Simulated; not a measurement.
We look at the energy of configuration A over configuration B. The value is E(A) − E(B).

Cell A: a slab of CaO (rock salt, Fm-3m) cut along (100), 27 atoms, square cell of 6.83 Å (46.7 Å²), symmetry Pm within 0.02 Å, 7.6 Å thick under 16 Å of vacuum, in-plane vectors held at the crystal's; planes from bottom to top: Ca4O4 × 3 | H | O | H, its two faces unlike (dipole correction applied); added, foreign or displaced atoms, above the top plane: OH bound through O to 2 Ca at 2.33 Å; H bound to 1 O at 0.97 Å; spin state with PBE: run without spin, k-point mesh 5×5×1.
```xyz
27
Lattice="6.8317 0.0000 0.0000 0.0000 6.8317 0.0000 0.0000 0.0000 23.6126" Properties=species:S:1:pos:R:3 pbc="T T T"
Ca    -0.0001    -0.0112     7.9715
O      1.7079     1.7041     7.9802
Ca    -0.0036     3.4125     7.9962
O      1.7079     5.1123     7.9782
Ca     3.4159    -0.0112     7.9715
O      5.1237     1.6969     8.0165
Ca     3.4195     3.4125     7.9962
O      5.1237     5.1186     8.0005
Ca     1.7079     1.6662    10.3720
O      3.4565     3.3881    10.3756
Ca     1.7079     5.1555    10.3170
O      3.4305     0.0082    10.3488
Ca     5.1237     1.6628    10.3029
O     -0.0407     3.3881    10.3756
Ca     5.1237     5.1645    10.4217
O     -0.0147     0.0082    10.3488
Ca     0.1709    -0.1041    13.0733
O      1.7079     1.7889    12.6480
Ca     0.0753     3.4638    12.6972
O      1.7079     5.0355    12.5711
Ca     3.2449    -0.1041    13.0733
O      5.1237     1.6761    13.1764
Ca     3.3405     3.4638    12.6972
O      5.1237     5.0908    12.7998
O      1.7079    -0.2138    14.8266
H      1.7079     0.4255    15.5549
H      5.1237     1.7942    14.1433
```

Cell B: a slab of CaO (rock salt, Fm-3m) cut along (100), 27 atoms, square cell of 6.83 Å (46.7 Å²), symmetry Pm within 0.02 Å, 7.6 Å thick under 16 Å of vacuum, in-plane vectors held at the crystal's; planes from bottom to top: Ca4O4 × 3 | H | O | H, its two faces unlike (dipole correction applied); added, foreign or displaced atoms, above the top plane: OH bound through O to 2 Ca at 2.49 Å; H bound to 1 O at 1.04 Å; spin state with PBE: run without spin, k-point mesh 5×5×1.
```yaml
crystal:
  lattice:
    - [6.83166, 0.00000, 0.00000]
    - [0.00000, 6.83166, 0.00000]
    - [0.00000, 0.00000, 23.90131]
  atoms:
    - { symbol: Ca, position: [0.98573, 0.02522, 0.34027] }
    - { symbol: O, position: [0.23474, 0.27502, 0.34092] }
    - { symbol: Ca, position: [0.98572, 0.52481, 0.34027] }
    - { symbol: O, position: [0.23558, 0.77502, 0.34135] }
    - { symbol: Ca, position: [0.48554, 0.02603, 0.34071] }
    - { symbol: O, position: [0.73650, 0.27500, 0.34128] }
    - { symbol: Ca, position: [0.48553, 0.52398, 0.34071] }
    - { symbol: O, position: [0.73547, 0.77500, 0.34012] }
    - { symbol: Ca, position: [0.23110, 0.27498, 0.44126] }
    - { symbol: O, position: [0.48498, 0.52272, 0.43988] }
    - { symbol: Ca, position: [0.23354, 0.77498, 0.43863] }
    - { symbol: O, position: [0.48498, 0.02718, 0.43987] }
    - { symbol: Ca, position: [0.74018, 0.27494, 0.43953] }
    - { symbol: O, position: [0.98638, 0.52626, 0.44042] }
    - { symbol: Ca, position: [0.73784, 0.77495, 0.43956] }
    - { symbol: O, position: [0.98637, 0.02367, 0.44044] }
    - { symbol: Ca, position: [0.97489, 0.02541, 0.54648] }
    - { symbol: O, position: [0.23451, 0.27495, 0.54009] }
    - { symbol: Ca, position: [0.97484, 0.52432, 0.54649] }
    - { symbol: O, position: [0.25716, 0.77499, 0.53708] }
    - { symbol: Ca, position: [0.49296, 0.03150, 0.53787] }
    - { symbol: O, position: [0.73743, 0.27491, 0.54021] }
    - { symbol: Ca, position: [0.49292, 0.51834, 0.53787] }
    - { symbol: O, position: [0.72507, 0.77488, 0.53485] }
    - { symbol: O, position: [0.04145, 0.77483, 0.61970] }
    - { symbol: H, position: [0.07330, 0.77478, 0.65908] }
    - { symbol: H, position: [0.20102, 0.77489, 0.57747] }
```

Plane-wave PAW calculations with the program, its PAW set soft_1, cutoff 420 eV, 500 eV for r2SCAN. The structures are at rest with PBE, within the held lattices; other levels are single points on them. HSE06 runs on coarser k-point meshes, mended by the PBE difference between the two meshes. Neutral cells; Fermi-Dirac smearing of at most 0.05 eV in the solids, energies taken to zero width. The lattices are those relaxed with PBE, so at other levels the solids can be strained, which adds to the spread. Larger cells are relaxed from a start prepared with the learned potential CHGNet till forces fall under 0.03 eV/Å, which some starts already meet. A dispersion term (D3(BJ), or D4 for r2SCAN) was computed beside these levels and is taken off wherever the name lacks it. Space groups of crystals are read within 0.01 Å. Nuclei at rest; no vibrational terms. No structure search was made; lower ones may exist. No correction for cell size. Cell A has symmetry Pm within 0.02 Å and got no random move, so less symmetric positions, which may lie lower, weren't tried. Cell B has symmetry Pm within 0.02 Å and got no random move, so less symmetric positions, which may lie lower, weren't tried.

Predict the value from PBE.

0.62 eV for A less B, so B lies lower.

How does the value move with the functional?


```csv
Functional,value (eV),less PBE
r2SCAN,0.70,0.08
HSE06,0.66,0.04
```

The levels shown span 0.08 eV, from PBE (0.62) to r2SCAN (0.70).
